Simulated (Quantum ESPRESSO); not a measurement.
Worked example: self-consistent single point of Ba₄Bi₃ (I-43d, 14 atoms in the cell) in Quantum ESPRESSO

Method of the run: LDA (PW92), PseudoDojo standard norm-conserving (LDA) pseudopotentials (plane waves; Quantum ESPRESSO).

The input file:

```fortran
&CONTROL
   calculation = 'scf'
   prefix = 'pwscf'
   outdir = './tmp'
   pseudo_dir = './'
   tprnfor = .true.
   tstress = .true.
/
&SYSTEM
   ibrav = 0
   celldm(1) = 17.5534969143
   nat = 14
   ntyp = 2
   ecutwfc = 70
   occupations = 'smearing'
   smearing = 'marzari-vanderbilt'
   degauss = 0.0099958
/
&ELECTRONS
   conv_thr = 1.0e-11
/
ATOMIC_SPECIES
Ba   137.3270  Ba.upf
Bi   208.9804  Bi.upf
CELL_PARAMETERS {alat}
  -0.5773502692     0.5773502692     0.5773502692
   0.5773502692    -0.5773502692     0.5773502692
   0.5773502692     0.5773502692    -0.5773502692
ATOMIC_POSITIONS {crystal}
Ba    0.6443000000    0.6443000000    0.6443000000
Ba    0.3557000000    0.5000000000    0.0000000000
Ba    0.5000000000    0.0000000000    0.8557000000
Ba    0.0000000000    0.3557000000    0.5000000000
Ba    0.8557000000    0.5000000000    0.0000000000
Ba    0.1443000000    0.1443000000    0.1443000000
Ba    0.0000000000    0.8557000000    0.5000000000
Ba    0.5000000000    0.0000000000    0.3557000000
Bi    0.8750000000    0.1250000000    0.7500000000
Bi    0.6250000000    0.3750000000    0.2500000000
Bi    0.7500000000    0.8750000000    0.1250000000
Bi    0.2500000000    0.6250000000    0.3750000000
Bi    0.1250000000    0.7500000000    0.8750000000
Bi    0.3750000000    0.2500000000    0.6250000000
K_POINTS {automatic}
3 3 3  0 0 0
```

The program printed (abridged):

```
     Message from routine setup:
     using ibrav=0 with symmetry is DISCOURAGED, use correct ibrav instead
     G-vector sticks info
     --------------------
     sticks:   dense  smooth     PW     G-vecs:    dense   smooth      PW
     Sum        6461    6461   1717               329317   329317   44843

     bravais-lattice index     =            0
     lattice parameter (alat)  =      17.5535  a.u.
     unit-cell volume          =    4163.6005 (a.u.)^3
     number of atoms/cell      =           14
     number of atomic types    =            2
     number of electrons       =       170.00
     number of Kohn-Sham states=          102
     kinetic-energy cutoff     =      70.0000  Ry
     charge density cutoff     =     280.0000  Ry
     scf convergence threshold =      1.0E-11
     mixing beta               =       0.7000
     number of iterations used =            8  plain     mixing
     Exchange-correlation= SLA  PW   NOGX NOGC
                           (   1   4   0   0   0   0   0)

     crystal axes: (cart. coord. in units of alat)
               a(1) = (  -0.577350   0.577350   0.577350 )
               a(2) = (   0.577350  -0.577350   0.577350 )
               a(3) = (   0.577350   0.577350  -0.577350 )

     reciprocal axes: (cart. coord. in units 2 pi/alat)
               b(1) = (  0.000000  0.866025  0.866025 )
               b(2) = (  0.866025  0.000000  0.866025 )
               b(3) = (  0.866025  0.866025  0.000000 )

     ./Ba.upf
     Pseudo is Norm-conserving + core correction, Zval = 10.0
     Using radial grid of 1916 points,  8 beta functions with:

     ./Bi.upf
     Pseudo is Norm-conserving + core correction, Zval = 15.0
     Using radial grid of 1456 points,  8 beta functions with:

     atomic species   valence    mass     pseudopotential
     Ba               10.00   137.32700     Ba( 1.00)
     Bi               15.00   208.98040     Bi( 1.00)

   [... lines left out ...]
         7        Ba     tau(   7) = (   0.7827138  -0.2053635   0.2053635  )
         8        Ba     tau(   8) = (  -0.0833116   0.4940386   0.0833116  )
         9        Bi     tau(   9) = (   0.0000000   0.8660254   0.1443376  )
        10        Bi     tau(  10) = (  -0.0000000   0.2886751   0.4330127  )
        11        Bi     tau(  11) = (   0.1443376  -0.0000000   0.8660254  )
        12        Bi     tau(  12) = (   0.4330127  -0.0000000   0.2886751  )
        13        Bi     tau(  13) = (   0.8660254   0.1443376   0.0000000  )
        14        Bi     tau(  14) = (   0.2886751   0.4330127  -0.0000000  )

     number of k points=     4  Marzari-Vanderbilt smearing, width (Ry)=  0.0100
                       cart. coord. in units 2pi/alat
        k(    1) = (   0.0000000   0.0000000   0.0000000), wk =   0.0740741
        k(    2) = (   0.2886751   0.2886751   0.0000000), wk =   0.8888889
        k(    3) = (   0.5773503   0.2886751   0.2886751), wk =   0.5925926
        k(    4) = (  -0.0000000  -0.0000000   0.5773503), wk =   0.4444444

     Dense  grid:   329317 G-vectors     FFT dimensions: (  96,  96,  96)

     Initial potential from superposition of free atoms

     starting charge     169.8827, renormalised to     170.0000
     Self-consistent Calculation

     iteration #  1     ecut=    70.00 Ry     beta= 0.70
     Davidson diagonalization with overlap
     ethr =  1.00E-02,  avg # of iterations =  6.8

     Threshold (ethr) on eigenvalues was too large:
     Diagonalizing with lowered threshold

     Davidson diagonalization with overlap
     ethr =  1.91E-04,  avg # of iterations = 10.5

     total energy              =   -1430.27280261 Ry
     estimated scf accuracy    <       0.21230504 Ry

     iteration #  2     ecut=    70.00 Ry     beta= 0.70
     Davidson diagonalization with overlap
     ethr =  1.25E-04,  avg # of iterations =  3.8

     total energy              =   -1430.30770503 Ry
     estimated scf accuracy    <       0.03588009 Ry

     iteration #  3     ecut=    70.00 Ry     beta= 0.70
     Davidson diagonalization with overlap
     ethr =  2.11E-05,  avg # of iterations =  7.8

     total energy              =   -1430.31910011 Ry
     estimated scf accuracy    <       0.00384258 Ry

   [... 5 blocks of this kind left out ...]

     iteration #  9     ecut=    70.00 Ry     beta= 0.70
     Davidson diagonalization with overlap
     ethr =  9.32E-13,  avg # of iterations =  6.2

     total energy              =   -1430.32054376 Ry
     estimated scf accuracy    <          6.0E-11 Ry

     iteration # 10     ecut=    70.00 Ry     beta= 0.70
     Davidson diagonalization with overlap
     ethr =  1.00E-13,  avg # of iterations =  5.2
     End of self-consistent calculation

          k = 0.0000 0.0000 0.0000 ( 41235 PWs)   bands (ev):

   -20.5572 -20.5420 -20.5145 -20.5145 -20.5145 -20.5083 -20.5083 -20.5083
   -13.9375 -13.9375 -13.9366 -13.9366 -13.9366 -13.9340 -13.9279 -13.9279
   -13.9267 -13.9265 -13.9265 -13.9265 -13.9200 -13.9200 -13.9200 -13.9199
   -13.9199 -13.9199 -13.9193 -13.9193 -13.9193 -13.9180 -13.9180 -13.9180
   -13.9097 -13.9097 -13.9089 -13.9089 -13.9089 -13.9083  -5.9990  -5.9990
    -5.9420  -5.9420  -5.9420  -5.8223  -5.8223  -5.7620  -5.7436  -5.7436
    -5.7436  -5.6847  -5.6847  -5.6847  -5.5738  -5.5350  -5.5350  -5.5350
    -5.5215  -5.5215  -5.5215  -5.4947  -5.4947  -5.4947  -2.3555  -1.9495
    -1.9495  -1.9495  -1.9132  -1.9132   5.4992   5.4992   5.4992   6.1075
     6.1075   6.1075   6.1912   6.4204   6.4204   6.4204   6.7132   6.7132
     6.7132   6.8598   6.8598   7.6970   7.6970   7.6970   8.4815   8.4950
     8.4950   8.9054   8.9054   8.9054   9.5498   9.5498   9.6336   9.9971
     9.9971   9.9971  10.4937  10.4937  10.4941  10.6928

          k = 0.2887 0.2887 0.0000 ( 41196 PWs)   bands (ev):

   -20.5498 -20.5401 -20.5275 -20.5253 -20.5131 -20.5100 -20.5011 -20.5009
   -13.9372 -13.9371 -13.9366 -13.9366 -13.9363 -13.9350 -13.9281 -13.9280
   -13.9267 -13.9266 -13.9264 -13.9262 -13.9204 -13.9204 -13.9200 -13.9199
   -13.9193 -13.9192 -13.9191 -13.9190 -13.9189 -13.9185 -13.9183 -13.9183
   -13.9096 -13.9095 -13.9090 -13.9090 -13.9088 -13.9085  -5.9868  -5.9662
    -5.9118  -5.9056  -5.8931  -5.8602  -5.8364  -5.8015  -5.7931  -5.7694
    -5.7485  -5.6447  -5.6439  -5.6256  -5.6192  -5.5871  -5.5434  -5.5359
    -5.5307  -5.5220  -5.5206  -5.5168  -5.5050  -5.5042  -2.1865  -2.0259
    -2.0053  -1.9631  -1.9258  -1.8847   5.4107   5.5009   5.6325   5.8381
     6.2250   6.2842   6.3143   6.3743   6.4540   6.5006   6.6694   6.6839
     6.7472   6.8569   7.0611   7.0755   7.2406   7.2698   8.7499   8.8280
     8.9019   9.0761   9.2287   9.3377   9.3730   9.5894   9.6460   9.7642
     9.7850  10.0560  10.2435  10.3245  10.4471  10.4779

   [... 2 blocks of this kind left out ...]

   [... lines left out ...]
     the Fermi energy is     7.2368 ev
!    total energy              =   -1430.32054376 Ry
   [... lines left out ...]
     atom    2 type  1   force =    -0.00118903    0.00118903    0.00118903
     atom    3 type  1   force =     0.00118903    0.00118903   -0.00118903
     atom    4 type  1   force =     0.00118903   -0.00118903    0.00118903
     atom    5 type  1   force =    -0.00118903    0.00118903    0.00118903
     atom    6 type  1   force =    -0.00118903   -0.00118903   -0.00118903
     atom    7 type  1   force =     0.00118903   -0.00118903    0.00118903
     atom    8 type  1   force =     0.00118903    0.00118903   -0.00118903
     atom    9 type  2   force =    -0.00000000   -0.00000000   -0.00000000
     atom   10 type  2   force =    -0.00000000   -0.00000000   -0.00000000
     atom   11 type  2   force =    -0.00000000   -0.00000000   -0.00000000
     atom   12 type  2   force =     0.00000000    0.00000000    0.00000000
     atom   13 type  2   force =     0.00000000    0.00000000    0.00000000
     atom   14 type  2   force =     0.00000000    0.00000000    0.00000000

     Total force =     0.005825     Total SCF correction =     0.000001

          total   stress  (Ry/bohr**3)                   (kbar)     P=      -26.30
  -0.00017881  -0.00000000  -0.00000000          -26.30       -0.00       -0.00
  -0.00000000  -0.00017881   0.00000000           -0.00      -26.30        0.00
  -0.00000000   0.00000000  -0.00017881           -0.00        0.00      -26.30

   JOB DONE.
```

The run converged in 10 iterations.

The starting cell comes from a database of computed structures (which also holds hypothetical and non-ambient phases and stackings), without a prior relaxation at this level.

Cost on one core of a shared machine: roughly 10 min.
